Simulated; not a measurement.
For LaBr₃ (P6₃/m, No. 176), PBE-D4 (plane waves, PAW) gives:

lattice parameter a: 7.951 Å
c axis length: 4.495 Å

Question: What does PBE0 (plane waves, PAW) give for the same quantities?

Answer: 
- lattice constant a: 8.067 Å (grows by 1.5 %)
- lattice parameter c: 4.506 Å (grows by 0.2 %)

Changes are worked out from the printed values.

Unless a cell is named, each level is at its own relaxed cell (PBE-D4 30.76, PBE0 31.74 Å³/atom).

The program's density-functional and Hartree–Fock values are scalar-relativistic unless marked +SOC, with PAW data made under PBE.
